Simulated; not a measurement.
Input:

End structure of Mg on the 1x1 (100) surface of rock-salt ZrN (cut with top plane N + Zr), one in a 2x2 cell, started at the site 'bridge N-Zr (span 2.3 Å)':

```
CELL_PARAMETERS angstrom
      6.49788     0.00000     0.00000
      0.00000     6.49788     0.00000
      0.00000     0.00000    26.00000
ATOMIC_POSITIONS crystal
  N  0.00000 0.00000 0.36606
  N  0.00000 0.50000 0.36606
  N  0.50000 0.00000 0.36606
  N  0.50000 0.50000 0.36606
  Zr 0.25000 0.25000 0.37177
  Zr 0.25000 0.75000 0.37177
  Zr 0.75000 0.25000 0.37177
  Zr 0.75000 0.75000 0.37177
  N  0.25000 0.25000 0.45426
  N  0.25000 0.75000 0.45426
  N  0.75000 0.25000 0.45426
  N  0.75000 0.75000 0.45426
  Zr 0.00000 0.00000 0.45700
  Zr 0.00000 0.50000 0.45700
  Zr 0.50000 0.00000 0.45700
  Zr 0.50000 0.50000 0.45700
  N  0.99991 0.99991 0.54653
  N  0.99989 0.49993 0.54654
  N  0.49993 0.99989 0.54654
  N  0.49995 0.49995 0.54655
  Zr 0.24991 0.24991 0.54551
  Zr 0.24988 0.74995 0.54301
  Zr 0.74995 0.24988 0.54301
  Zr 0.74991 0.74991 0.54286
  N  0.24994 0.24994 0.63200
  N  0.24993 0.74987 0.63154
  N  0.74987 0.24993 0.63154
  N  0.74991 0.74991 0.63393
  Zr 0.99899 0.99899 0.63042
  Zr 0.99900 0.50083 0.63041
  Zr 0.50083 0.99900 0.63041
  Zr 0.50080 0.50080 0.63041
  Mg 0.24975 0.24975 0.71913
```

Model: 33-atom slab, 7.0 Å thick at the start under the adsorbate (thin: gaps and levels are the slab's own), 5x5x1 mesh, Fermi-Dirac 0.1 eV, dipole correction, 16 atoms held, the rest relaxed; start symmetry kept, larger cells not searched; no spin, no spin-orbit, no U, no dispersion correction. At the end it is bonded to N + 4 Zr. In PBE it is, or lies within 0.03 eV of, the lowest of the starts that converged.

A negative adsorption energy means that the adsorbate is more stable on the surface than in its reference.

**Question.** Estimate the change of the work function that PBE run with an electronic-structure code returns for this input.

**Answer.** 1.48 eV

**Question.** Estimate the work function of the top face that PBE returns for this input.

**Answer.** 3.68 eV

**Question.** What adsorption energy against an atom of hcp Mg does PBE give?

**Answer.** 0.72 eV

**Question.** What is the computed change of the step from the bottom to the top vacuum level, against the clean slab (PBE)?

**Answer.** 1.44 eV
